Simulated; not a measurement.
Start from an ordered model of ZnInGaO4 (space group R3m, No. 160); in the real crystal Ga and Zn are mixed on shared sites.

```xyz
7
Lattice="1.6555 0.9558 8.5874 -1.6555 0.9558 8.5874 0.0000 -1.9116 8.5874" Properties=species:S:1:pos:R:3 pbc="T T T"
In     0.0000     0.0000    25.6832
Ga     0.0000     0.0000     5.4847
Zn     0.0000     0.0000    20.1271
O      0.0000     0.0000     3.5170
O      0.0000     0.0000    22.6441
O      0.0000     0.0000     7.4355
O      0.0000     0.0000    18.1573
```

Cartesian axes are those of the cell as printed.

Computed with r2SCAN (PAW; 500 eV plane waves; no spin-orbit coupling), earlier PAW set.

Strains are applied to the cell and any free atomic positions relax; under biaxial strain the out-of-plane vector relaxes too.

One change was made to it. Results:

| quantity | base | after |
|---|---|---|
| band gap | 1.77 eV | 1.55 eV |
| gap character | direct at Γ | indirect, k = (0.167, -0.417, 0.083) in the run's primitive reciprocal basis → Γ |

Problem. What was done to the base?
A) biaxial strain −0.54 %, plane normal [001], relaxed out of plane
B) uniaxial strain ε_yy = +1.02 %
C) tensor shear ε_xz = +1.54 %
D) biaxial strain +4.09 %, plane normal [001], relaxed out of plane

Solution. D, biaxial strain +4.09 %, plane normal [001], relaxed out of plane. For comparison, the band gap in the other runs: uniaxial strain ε_yy = +1.02 % gives 1.73 eV; biaxial strain −0.54 %, plane normal [001], relaxed out of plane gives 1.77 eV; tensor shear ε_xz = +1.54 % gives 1.75 eV.

No phonon test of stability was made. Labels are those of the standard path for the cell's own space group.
